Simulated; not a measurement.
System: antifluorite Na₂S. Method: PBEsol (PAW).

Numerical settings: plane-wave cutoff 520 eV, 10×10×10 k mesh, Fermi–Dirac smearing 0.01 eV, scalar-relativistic PAW data made under PBE.

Cell (relaxed at this level):

```cif
data_Na2S
_chemical_formula_sum 'Na2 S1'
_space_group_name_H-M_alt 'P 1'
_space_group_IT_number 1
_cell_length_a 4.59739
_cell_length_b 4.59739
_cell_length_c 4.59739
_cell_angle_alpha 60.000
_cell_angle_beta 60.000
_cell_angle_gamma 60.000
loop_
_space_group_symop_operation_xyz
  'x, y, z'
loop_
_atom_site_label
_atom_site_type_symbol
_atom_site_fract_x
_atom_site_fract_y
_atom_site_fract_z
_atom_site_occupancy
Na1 Na 0.25000 0.25000 0.25000 1
Na2 Na 0.75000 0.75000 0.75000 1
S1 S 0.00000 0.00000 0.00000 1
```

Question: Estimate the bulk modulus B0, band gap and pressure derivative B′ of the bulk modulus that the calculation returns.

Answer: 
- bulk modulus B0: 29.5 GPa
- band gap: 2.43 eV (direct)
- pressure derivative B′ of the bulk modulus: 4.3

Computed values are for the static lattice.
